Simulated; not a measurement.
Consider a 16-atom cell of Zn(Se,O) started in the zinc blende structure, site fractions Se 0.875, O 0.125, short-range order -0.14 among the nearest mixed sites of the first mixed sublattice (0 is random, a negative value favours unlike neighbours), space group F-43m at the end, an ordered arrangement that its symmetry holds. Its start:

```xyz
16
Lattice="0.0000 5.6054 5.6054 5.6054 0.0000 5.6054 5.6054 5.6054 0.0000" Properties=species:S:1:pos:R:3 pbc="T T T"
Zn     0.0107    -0.0107     0.0107
Zn     2.9879     2.6175    -0.1852
Zn     2.7920    -0.0107     2.7920
Zn     5.6161     2.8134     2.7920
Zn    -0.1852     2.6175     2.9879
Zn     2.9879     5.7905     2.9879
Zn     2.7920     2.8134     5.6161
Zn     5.4202     5.7905     5.4202
Se     1.4013     1.4692     1.4013
Se     4.1362     4.2040     1.4013
Se     4.2040     1.4013     4.2040
Se     7.0067     4.2040     4.2719
Se     1.4013     4.2040     4.1362
O      4.2040     7.0067     4.2040
Se     4.2719     4.2040     7.0067
Se     7.0067     6.9388     7.0067
```

The mixing enthalpy is taken against the end members in the zinc blende type (which need not be the stable form of ZnO), relaxed in the same cell and mesh.

These are PBE (plane waves to 420 eV, PAW) values and carry that method's errors. Spin–orbit coupling is left out; PBE gaps are too small against experiment. Its k-point mesh 4×4×4, Fermi–Dirac width 0.01 eV.

Task: Predict the alloy's volume, bond lengths, mixing enthalpy and gap.

Result: 
```
Quantity                                                                                               Result
----------------------------------------------------------  -------------------------------------------------
volume per atom                                                                                      21.91 Å³
Se–Zn bonds (within 1.22 times the sum of covalent radii)        2.474 Å on average, from 2.432 to 2.526 (28)
O–Zn bonds (within 1.22 times the sum of covalent radii)          2.125 Å on average, from 2.125 to 2.125 (4)
mixing enthalpy per site of the mixed sublattice                                                      147 meV
departure of the mean lattice parameter from Vegard's line  under 0.15 %, inside the noise of the relaxations
PBE gap over the mesh and listed points off it                                            closed or nearly so
```
